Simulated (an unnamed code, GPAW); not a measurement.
One structure in several programs: ZrGa₂ (Cmmm, 6 atoms in the cell)

Self-consistent single point.

```
CELL_PARAMETERS angstrom
      1.97249    -6.39337     0.00000
      1.97249     6.39337     0.00000
      0.00000     0.00000     4.08608
ATOMIC_POSITIONS crystal
  Zr 0.35038 0.64962 0.50000
  Zr 0.64962 0.35038 0.50000
  Ga 0.00000 0.00000 0.50000
  Ga 0.50000 0.50000 0.00000
  Ga 0.17819 0.82181 0.00000
  Ga 0.82181 0.17819 0.00000
```

Shared settings, as the unnamed code writes them: kpoints.mp_grid.grid = 5 5 5; scf.occupations.method = fermi_dirac; scf.occupations.width = 0.0073 Ry. Potentials and cutoffs stand in the table.

| code | model | pressure (GPa) | largest force (eV/Å) | cutoff |
|---|---|---|---|---|
| GPAW | LDA (Perdew-Wang 92), GPAW PAW datasets LDA (gpaw-data 1.0.1) | -2.29 | 0.016 | 600 eV |
| unnamed code | LDA (PW92), PAW files made with PBE | -2.30 | 0.064 | default |

The spread over the programs that give each value: pressure within 0.02 GPa; largest force within 0.048 eV/Å.

The unnamed code's pressure is given at a fixed set of plane waves, as the other plane-wave codes print theirs.

The starting cell comes from a database of computed structures (which also holds hypothetical and non-ambient phases and stackings), without a prior relaxation at this level. Its lattice was rescaled by a random factor within 2.5 % of one.

Left out of this page: Elk (not drawn, or without a comparable value).

Keys are those of the unnamed code.
